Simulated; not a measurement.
Consider Ti$_{3}$Al (space group P6_3/mmc, No. 194).

```xyz
8
Lattice="5.7553 0.0000 0.0000 -2.8777 4.9842 0.0000 0.0000 0.0000 4.6546" Properties=species:S:1:pos:R:3 pbc="T T T"
Ti     2.8777     3.2921     1.1636
Ti    -1.4122     4.1382     3.4909
Ti     1.4655     0.8461     1.1636
Ti     0.0000     1.6922     3.4909
Ti     4.2898     0.8461     1.1636
Ti     1.4122     4.1382     3.4909
Al     0.0000     3.3228     1.1636
Al     2.8777     1.6614     3.4909
```

Cartesian axes are those of the cell as printed.

Computed with plane-wave PAW DFT at the PBE level (unnamed code 420 eV), no spin-orbit coupling, earlier PAW set.

Before the change:

- Pressure = 0.0 GPa

Now apply this change: uniaxial strain ε_xx = +0.68 %, all other strain components held at zero, atoms relaxed at fixed cell.

**Question.** How does this affect the energy relative to the base and pressure?

**Answer.** The energy increases by 0.4 meV/atom; the pressure (mean of the normal stresses, compression positive) goes from zero to -0.7 GPa.

Stability against distortions was not tested. The final runs are not spin-polarised.
